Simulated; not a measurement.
**fcc Rh (1 1 1) on B4C (0 0 1) (film strained to the substrate, faces as cut)**

A periodic stack without vacuum, fcc Rh (1 1 1) on B4C (0 0 1) (film strained to the substrate, faces as cut): substrate slab B66C17, film Rh20, surface cells [[0, -1], [1, 0]] and [[0, -2], [2, -2]], film strained by +4.2 and +4.2 %, faces C/C and Rh/Rh as cut (like faces can put a slab off its formula).

The B4C is an idealised ordered model, with B12 icosahedra and C–C–C chains. Real boron carbide has mainly C–B–C chains and carbon within the icosahedra, so its gap and barriers can differ.

The start was prepared with a machine-learned potential, and the result is one local minimum, with the in-plane cell held and forces under 0.04 eV/Å; the film can end far from its bulk form.

Calculation: PBE (plane waves to 420 eV, PAW). No spin–orbit coupling; the runs are not spin-polarised; PBE gaps are too small against experiment. Its k-point mesh 5×5×1, Fermi–Dirac width 0.05 eV.

- interface area = 27.6 Å²
- period = 32.87 Å
- gaps between the outermost planes at the two interfaces = 1.62 and 1.62 Å
- B–Rh contacts across the interfaces within 1.22 times the sum of covalent radii = 24, mean 2.36 Å
- C–Rh contacts across the interfaces within 1.22 times the sum of covalent radii = 2, mean 1.98 Å
- hole barrier (PBE) = 0.62 eV
- electron barrier (PBE) = 0.90 eV

```xyz
103
Lattice="5.6420 0.0001 -0.0604 2.8213 4.8863 0.0003 -1.0688 0.6080 32.8894" Properties=species:S:1:pos:R:3 pbc="T T T"
B      5.4277     5.3114     0.9218
B      2.7004     3.5267     9.6013
B      3.9387     2.7323     0.9206
B      1.2961     1.0946     9.6013
B      1.2735     2.7329     0.9448
B      4.1044     1.0947     9.5714
B      2.6384     0.8859     3.8480
B      2.6682     2.9774     6.6250
B      3.5542     2.4716     3.8481
B      1.7565     1.3986     6.6248
B      1.7226     2.4717     3.8673
B      3.5797     1.3986     6.6054
C      2.6056     1.9638     0.9073
C      2.7042     1.9031     9.9600
B      2.6501     3.5734     4.9387
B      5.4339     1.9379     1.4707
B      1.2315     1.1170     4.9380
B      6.8629     4.4130     1.4715
B      4.0683     1.1170     4.9075
B      4.0048     4.4132     1.5025
B      2.6821     4.1192     7.9098
B      0.7743     0.8148     7.9095
B      4.5895     0.8149     7.8687
C      2.6466     5.1950     4.6136
C      2.6176     5.2144     1.9599
C      2.6319     5.2047     3.2804
B      5.5144     1.9169     8.9279
B      5.4780     5.1826     5.5449
B      6.9186     4.3488     8.9277
B      4.0732     2.7496     5.5453
B      4.1106     4.3488     8.9576
B      1.2403     2.7496     5.5755
B      5.4458     4.6223     2.5501
B      4.5434     3.0598     2.5498
B      6.3477     3.0599     2.5293
C      5.5106     3.5404     8.5692
C      5.4818     3.5586     5.9036
C      5.4962     3.5494     7.2363
B      5.5583     5.1486    12.9843
B      2.8315     3.3676    21.6647
B      4.1413     2.6944    12.9841
B      1.4993     1.0603    21.6644
B      1.3329     2.6944    13.0140
B      4.1644     1.0598    21.6402
B      2.7693     0.8124    15.9604
B      2.7992     2.9051    18.7374
B      3.6809     2.3912    15.9605
B      1.8836     1.3192    18.7374
B      1.8578     2.3913    15.9799
B      3.7149     1.3190    18.7181
C      2.7331     1.8861    12.6255
C      2.8323     1.8288    21.6782
C      2.7187     1.8945    11.2928
B      2.7809     3.4940    17.0403
B      5.5649     1.8721    13.5973
B      1.3644     1.0406    17.0404
B      6.9820     4.3266    13.5974
B      4.1971     1.0405    17.0101
B      4.1482     4.3265    13.6279
B      2.8134     4.0555    20.0357
B      5.5326     1.3246    10.6192
B      0.8942     0.7319    20.0355
B      7.4405     4.6288    10.6194
B      4.7322     0.7319    19.9956
B      3.6254     4.6287    10.6602
C      2.7772     5.1184    16.6821
C      2.7481     5.1346    14.0165
C      2.7626     5.1265    15.3494
B      5.6459     1.8545    21.0538
B      5.6088     5.1029    17.6474
B      7.0382     4.2656    21.0541
B      4.2058     2.6733    17.6471
B      4.2545     4.2653    21.0835
B      1.3694     2.6733    17.6777
B      5.5466     2.4644    11.9058
B      5.5766     4.5564    14.6760
B      6.4601     4.0465    11.9058
B      4.6632     2.9744    14.6758
B      4.6333     4.0465    11.9254
B      6.4899     2.9744    14.6562
C      5.6416     3.4646    20.6257
C      5.6122     3.4808    17.9720
C      5.6270     3.4727    19.3053
Rh     4.2451     4.2704    23.2969
Rh     7.0892     4.2668    23.2729
Rh     2.8458     1.8206    23.6552
Rh     5.6703     1.8091    23.2728
Rh     1.3810     2.6661    25.5943
Rh     4.3463     2.6682    25.5541
Rh     0.0470     0.1785    25.5559
Rh     2.8615     0.0969    25.5539
Rh     4.3016     0.9793    27.6789
Rh     1.4773     0.9762    27.7373
Rh     5.7100     3.4232    27.7358
Rh     2.8923     3.4264    27.7376
Rh     4.3221     4.2233    29.9191
Rh     7.1499     4.3054    29.8607
Rh     2.9883     1.7364    29.8807
Rh     5.6650     1.7340    29.8606
Rh     1.5235     2.5811    31.8196
Rh     4.3410     2.5921    32.1419
Rh     0.1241     0.1312    32.1780
Rh     2.9219     0.1348    32.1415
```
